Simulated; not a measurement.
Start of a relaxation of Ga(P,Bi) alloy cell BiGa8P7 (zinc blende start), prepared with a machine-learned potential:

```xyz
32
Lattice="-5.5854 5.5922 5.5854 5.5696 -5.5922 5.5696 5.5854 5.5922 -5.5854" Properties=species:S:1:pos:R:3 pbc="T T T"
Ga     5.5815     2.7857    -2.7967
Ga     5.3612     0.1734     0.1815
Ga     5.5736    -2.7440     2.7809
Ga     2.7916     5.5463    -2.8331
Ga    -0.0403    -0.0459    -0.0011
Ga     2.7348     2.8569     0.0500
Ga     2.7859    -0.0459     2.8251
Ga     5.5736     2.8482     2.7809
Ga     2.6178    -2.9688     5.4105
Ga     0.2163     5.7656    -0.1894
Ga    -0.0040     2.3691     2.7888
Ga     2.9742     5.7656     2.5685
Ga     0.0324    -0.0459     5.5786
Ga     2.9439     2.6234     5.7366
Ga    -2.9821     5.7656     3.0091
Ga    -2.7427     2.8569     5.5276
P      1.3525    -1.4046     4.1452
P      6.9425     1.4049     1.4479
P      1.4419     4.1782    -1.4486
P     -1.4695     1.2606     4.2543
P      1.4616     1.2606     1.3232
P      4.2334     4.1782     1.3429
P      4.2047     1.4049     4.1138
P     -4.2413     4.1782     4.2346
Bi    -1.3966     4.2468     1.3961
P      1.4545     7.1232     1.3303
Bi     1.3887     4.2468     4.1814
P      4.2406    -4.1873     4.1498
P      1.3211     1.4049     6.9974
P      4.2250     4.1876    -4.1531
P      4.1230     1.5310    -1.3382
P      4.1356    -1.4140     1.4406
```

These are PBE (plane waves to 420 eV, PAW) values and carry that method's errors. Scalar-relativistic, without spin–orbit coupling. Its k-point mesh 3×3×3, Fermi–Dirac width 0.01 eV.

Held fixed: nothing of the cell; free forces relaxed under 0.03 eV/Å.

**Question.** What does it relax into, and how much energy is released?

**Answer.** The energy falls by 0.288 eV, and the end has space group Fmm2, which the start had and the run cannot lower.

```xyz
32
Lattice="-5.6161 5.6221 5.6161 5.6091 -5.6221 5.6091 5.6161 5.6221 -5.6161" Properties=species:S:1:pos:R:3 pbc="T T T"
Ga     5.6143     2.8293    -2.8098
Ga     5.4460     0.1254     0.1385
Ga     5.6108    -2.7718     2.8028
Ga     2.8043     5.5878    -2.8259
Ga    -0.0179    -0.0342    -0.0038
Ga     2.7856     2.8593     0.0190
Ga     2.8083    -0.0342     2.8224
Ga     5.6108     2.8503     2.8028
Ga     2.6582    -2.9416     5.4662
Ga     0.1666     5.7474    -0.1420
Ga    -0.0017     2.4938     2.8063
Ga     2.9466     5.7474     2.6379
Ga     0.0144    -0.0342     5.6164
Ga     2.9474     2.6805     5.7555
Ga    -2.9501     5.7474     2.9747
Ga    -2.7891     2.8593     5.5936
P      1.3680    -1.4123     4.1760
P      6.9746     1.4089     1.4324
P      1.4371     4.2191    -1.4411
P     -1.4487     1.3134     4.2533
P      1.4452     1.3134     1.3593
P      4.2457     4.2191     1.3674
P      4.2470     1.4089     4.1732
P     -4.2491     4.2191     4.2451
Bi    -1.4272     4.2255     1.3808
P      1.4495     7.1160     1.3551
Bi     1.4237     4.2255     4.2317
P      4.2404    -4.2132     4.1666
P      1.3652     1.4089     7.0551
P      4.2446     4.2098    -4.1795
P      4.1631     1.4939    -1.3586
P      4.1755    -1.4030     1.4376
```
